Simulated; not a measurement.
Reference: LiF (Fm-3m), PBE, rigid bands (plane waves, PAW, scalar-relativistic); axes and stresses refer to this cell.

```yaml
crystal:
  lattice:
    - [0.00000, 2.00394, 2.00394]
    - [2.00394, 0.00000, 2.00394]
    - [2.00394, 2.00394, 0.00000]
  atoms:
    - { symbol: Li, position: [0.00000, 0.00000, 0.00000] }
    - { symbol: F, position: [0.50000, 0.50000, 0.50000] }
```

The Seebeck coefficient, n-type 1e19 cm⁻³ is -284 μV/K. The electron conductivity mass is 0.91 mₑ and the hole conductivity mass is 3.6 mₑ.

Question: Change: biaxial stress in (111) of 3.6 GPa (compression positive). What happens to Seebeck coefficient, n-type 1e19 cm⁻³, electron conductivity mass, hole conductivity mass?

Answer: Seebeck coefficient, n-type 1e19 cm⁻³ moves little, to -287 μV/K; electron conductivity mass moves little, to 0.93 mₑ; hole conductivity mass decreases to 3.3 mₑ.

Masses are for dilute carriers at 300 K, harmonic means over directions unless an axis is named. Seebeck coefficients are for the stated density at 300 K, with one relaxation time for all states and whether or not that doping can be reached. Spin-orbit coupling is left out unless a row names it. Stresses and pressures are the targets of the relaxation.  The structure type is held under load, also where the real crystal would transform.
